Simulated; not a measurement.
Step 9 of a relaxation of a melt-quenched model of amorphous Ti20O41Ca. It is a model cell: composition and starting density were chosen by hand, and all elements were melted together.

```xyz
62
Lattice="9.2825 -0.0326 0.0915 -0.0326 8.8698 -0.1228 0.0915 -0.1228 9.2938" Properties=species:S:1:pos:R:3 pbc="T T T"
Ti     5.8129     0.1284     2.7411
Ti     0.9422     2.2923     8.3962
Ti     2.4365     4.4375     0.2618
Ti     6.7168     7.1536     8.2730
Ti     4.5453     6.3445     1.1249
Ti     5.4169     3.0273     1.5942
Ti     3.7273     4.7671     6.0059
Ti     2.9572     7.0712     7.8817
Ti     3.7325     0.9364     0.3198
Ti     0.2855     8.4141     0.6536
Ti     7.4253     1.5916     9.2362
Ti     2.9016     6.9453     4.2268
Ti     5.1351     0.2025     6.2563
Ti     2.2874     1.6878     4.9801
Ti     8.8915     2.3082     5.7768
Ti     0.9442     4.6026     3.5218
Ti     8.0989     5.1870     0.9783
Ti     8.8745     7.9823     3.9992
Ti     5.6713     2.7925     5.0166
Ti     9.1318     5.8101     6.6716
O      8.3484     2.1260     7.6034
O      1.4792     1.8145     6.6101
O      7.1183     7.8778     3.2902
O      1.2946     6.9334     7.1249
O      5.5500     4.5205     5.7580
O      4.0352     1.7954     1.9490
O      2.6704     8.7898     4.4852
O      2.0784     8.6440    -0.0133
O      0.3409     8.7623     2.3709
O      6.5358     6.0406     1.2338
O      3.8276    -0.0470     7.6266
O      7.1991     3.4635     0.6202
O      4.9894     6.6179     8.5230
O      7.4734     2.7721     4.7857
O      5.2468     0.7759     4.4105
O      1.8553     4.3359     2.0355
O      4.7092     8.3340     1.1878
O      1.0910     6.6451     3.7127
O      7.8007     5.7109     7.9813
O      6.7858     1.4089     2.0341
O      3.6563     2.8377     5.2989
O      3.0501     4.9179     7.6685
O      0.7304     4.0266     8.8803
O      2.7914     6.3296     0.4820
O      3.7960     6.7507     5.9410
O      9.2961     6.5618     0.7317
O      8.9924     0.5108     5.2205
O      7.7271     8.4297     9.1941
O      5.5852     1.4578     9.1663
O      9.4865     4.2357     5.9173
O      5.5430     3.6502     3.2372
O      0.0052     1.5010     0.4101
O      2.6120     5.0142     4.5522
O      2.7377     2.4102     9.0822
O      6.4662     8.0187     6.7028
O      8.5218     4.8556     2.7805
O      5.7068     1.7994     6.6575
O      4.3540     6.6512     3.0649
O      8.2846     6.5773     5.2886
O      4.3836     4.4073     0.8115
O      1.0291     2.6673     4.0903
Ca     6.5941     5.7118     3.9036
```

Method: PBE, scalar-relativistic without spin-orbit coupling (plane waves to 420 eV, PAW). Sampling: the zone centre alone; Fermi-Dirac width 0.02 eV; no spin polarisation.

### Question
What forces act on the atoms?

### Answer

```tsv
atom	Fx	Fy	Fz
Ti1	0.17	-0.12	0.30
Ti2	-0.09	-0.21	-0.14
Ti3	0.20	0.25	0.13
Ti4	-0.04	0.17	0.03
Ti5	0.27	0.21	0.06
Ti6	-0.06	-0.13	-0.05
Ti7	0.16	0.01	-0.01
Ti8	-0.01	0.31	0.13
Ti9	-0.12	-0.28	0.01
Ti10	0.01	-0.13	-0.08
Ti11	0.30	-0.19	-0.12
Ti12	0.22	0.12	-0.13
Ti13	-0.11	-0.20	0.41
Ti14	0.11	-0.20	-0.01
Ti15	-0.21	0.20	-0.16
Ti16	-0.14	0.09	-0.03
Ti17	0.36	-0.05	-0.03
Ti18	-0.13	-0.13	0.06
Ti19	0.05	-0.22	0.19
Ti20	-0.03	0.28	-0.07
O21	0.00	-0.04	0.04
O22	-0.07	0.09	0.11
O23	0.09	0.06	-0.05
O24	0.11	-0.15	0.03
O25	-0.16	0.21	0.01
O26	-0.09	0.03	-0.13
O27	-0.01	0.03	0.10
O28	-0.01	0.09	0.08
O29	0.00	0.01	0.01
O30	-0.27	0.11	0.05
O31	0.13	0.01	-0.01
O32	-0.09	-0.10	-0.01
O33	-0.20	-0.15	0.00
O34	0.21	-0.07	0.14
O35	0.05	0.14	-0.09
O36	0.04	-0.11	-0.10
O37	0.02	0.03	-0.15
O38	0.01	0.00	-0.02
O39	0.08	-0.18	-0.06
O40	-0.09	0.15	-0.15
O41	-0.07	0.03	0.07
O42	-0.10	-0.22	0.01
O43	-0.02	0.13	0.06
O44	-0.21	0.01	-0.14
O45	0.01	-0.07	-0.13
O46	-0.02	0.26	0.06
O47	0.05	-0.09	-0.07
O48	0.06	0.15	0.02
O49	-0.33	0.21	-0.22
O50	0.04	-0.21	-0.04
O51	0.15	0.14	0.12
O52	-0.02	0.09	-0.01
O53	0.08	0.04	0.06
O54	0.07	-0.03	-0.05
O55	-0.05	-0.04	-0.15
O56	0.09	-0.07	0.01
O57	0.03	0.02	-0.16
O58	-0.21	-0.02	0.10
O59	0.07	0.03	0.07
O60	-0.01	-0.09	0.12
O61	-0.02	0.07	-0.06
Ca62	-0.26	-0.28	0.04
```
(forces in eV/Å)
